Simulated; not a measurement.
## Migration barriers: interstitial Li in TiO2 (Pbcn), charge state +1

Consider interstitial Li in TiO2 (Pbcn), charge state +1. Calculation: PBE, PAW (plane waves to 420 eV).

Cell of 96 host sites held at the relaxed PBE lattice; the Γ point alone; Fermi-Dirac width 0.01 eV, spin-restricted; finite-size errors left in. No zero-point or tunnelling terms. The charge state is imposed; whether it is stable for some Fermi level was not computed. Sites that were not tried may lie lower.

Barriers: single points on a 2×2×2 k-point mesh shifted by half a step at the bands' geometries.

```csv
Route,Start site over the lowest site run (eV),Hop (Å),Forward barrier (eV),Backward barrier (eV),Neighbours at the start,Neighbours at the saddle,Saddle order,"Forward, on the band's own sampling (eV)"
Li moves alone to another site,0.00,2.77,1.10,1.10,"2 O at 1.95, 2 O at 1.97, 2 O at 2.01; 2 Ti at 2.49 Å","O at 1.70, O at 1.72, O at 2.02 Å",first order,1.10
Li moves alone to another site,0.00,3.60,2.14,2.14,"2 O at 1.95, 2 O at 1.97, 2 O at 2.01; 2 Ti at 2.49 Å","O at 1.69, O at 1.74, O at 1.75, O at 1.90 Å",inconclusive,2.13
```

Paths come from nudged elastic bands with a climbing image. Of the routes that converged and passed our checks, the lowest saddle point lies 1.10 eV above the lowest of the sites run (Li moves alone to another site); other sites, such as split forms, and other routes may lie lower.
